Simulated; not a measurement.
The parent structure is GaN in the wurtzite structure (space group P6_3mc, No. 186; a = 3.1831 Å, c = 5.1836 Å).

Method: DFT with r2SCAN, PAW potentials and a 500 eV plane-wave cutoff, spin-orbit coupling left out.

For the base:

Valence-band top at Γ: 0.00, 0.00, -0.04 eV
Pressure: 0.00 GPa

One thing is altered: an isotropic linear strain of +0.86 %, atoms relaxed at fixed cell.

### Question
Estimate the effect on the valence-band top at Γ.

### Answer
The valence-band top at Γ (three highest levels, from the VBM) becomes 0.00, 0.00, -0.03 eV (base: 0.00, 0.00, -0.04 eV).

### Question
What does the calculation give for the energy relative to the base after the change?

### Answer
The energy grows by 4.5 meV/atom.

### Question
Predict the new mean gap deformation potential ΔEg/Δln V.

### Answer
The mean gap deformation potential ΔEg/Δln V amounts to -7.0 eV.

### Question
What does the calculation give for the pressure after the change?

### Answer
The pressure (mean of the normal stresses, compression positive) goes from zero to -4.78 GPa.

Whether these cells are dynamically stable was not tested.
